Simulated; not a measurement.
## A computed series for MoS2: point defects

Base system: a 9-atom supercell of MoS$_{2}$ in the 3R-MoS2 type structure (space group R3m, No. 160; a = 3.1532 Å, c = 17.9937 Å (hexagonal axes); layered, stacked along the Cartesian z axis) at its relaxed geometry.

One neutral defect a cell, atoms relaxed at fixed cell.

Level of theory: PBE-D3(BJ)/PAW, without spin-orbit coupling, earlier PAW set.

```json
[
 {"change": "perfect supercell", "largest displacement of a host atom from its site in the perfect cell": "–", "pressure": "0.0 GPa"},
 {"change": "Mo on a S site (antisite), symmetric start", "largest displacement of a host atom from its site in the perfect cell": "0.11 Å", "pressure": "-5.8 GPa"},
 {"change": "Pd on a S site", "largest displacement of a host atom from its site in the perfect cell": "0.06 Å", "pressure": "-4.1 GPa"},
 {"change": "H interstitial (started 1.98 Å from the nearest host atom)", "largest displacement of a host atom from its site in the perfect cell": "0.06 Å", "pressure": "?"},
 {"change": "S vacancy", "largest displacement of a host atom from its site in the perfect cell": "?", "pressure": "?"},
 {"change": "Ru on a Mo site, symmetric start", "largest displacement of a host atom from its site in the perfect cell": "0.09 Å", "pressure": "0.6 GPa"}
]
```

Task: What belongs in the blanks?

Result: 
- H interstitial (started 1.98 Å from the nearest host atom), pressure: 0.8 GPa
- S vacancy, largest displacement of a host atom from its site in the perfect cell: 0.05 Å
- S vacancy, pressure: -4.5 GPa

Other magnetic orders, which the real material may have, were not ruled out. In so small a cell the defect repeats every few ångströms: this is an ordered compound, not a dilute defect. The mesh was chosen for an insulator and is coarse for the gapless case. Defects with a symmetric start kept the site's symmetry and may sit on a saddle; the others started slightly shaken. Seeded moments were not kept for Mo on a S site (antisite), Pd on a S site, H interstitial (started 1.98 Å from the nearest host atom) and S vacancy and more. The program warned that a D3 coordination switch lies within reach, so dispersion energies are less smooth here.
